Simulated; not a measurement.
## Ag2O: response to strain

Take Ag₂O (space group Pn-3m, No. 224; a = 4.812 Å) as the base. Axes: x, y, z lie along the cube axes.

Strains are applied to the cell and any free atomic positions relax; under biaxial strain the out-of-plane vector relaxes too.

Computed with PBE/PAW, scalar-relativistic without spin-orbit coupling.

Notes on the quantities. pressure: mean of the normal stresses, compression positive; energy relative to the base: free energy F.

| variant | volume per atom | pressure | energy relative to the base |
|---|---|---|---|
| base | 18.58 Å³ | 0.0 GPa | 0 meV/atom |
| biaxial strain −3.00 %, plane normal [001], relaxed out of plane | 18.45 Å³ | ___ | +1.4 meV/atom |
| biaxial strain −2.40 %, plane normal [001], relaxed out of plane | 18.48 Å³ | 0.2 GPa | ___ |
| biaxial strain −1.80 %, plane normal [001], relaxed out of plane | 18.51 Å³ | 0.2 GPa | +0.5 meV/atom |
| biaxial strain −1.20 %, plane normal [001], relaxed out of plane | 18.54 Å³ | 0.1 GPa | +0.2 meV/atom |
| biaxial strain −0.60 %, plane normal [001], relaxed out of plane | 18.56 Å³ | 0.1 GPa | 0.0 meV/atom |

Task: Some entries are withheld; estimate them.

Result: 
- biaxial strain −3.00 %, plane normal [001], relaxed out of plane, pressure: 0.3 GPa
- biaxial strain −2.40 %, plane normal [001], relaxed out of plane, energy relative to the base: +0.9 meV/atom

PBE gives the unstrained crystal no gap, although real Ag₂O is a semiconductor. The final runs use a 7×7×7 k-mesh. Stability against distortions was not tested. No Hubbard U is applied. The final runs are not spin-polarised.
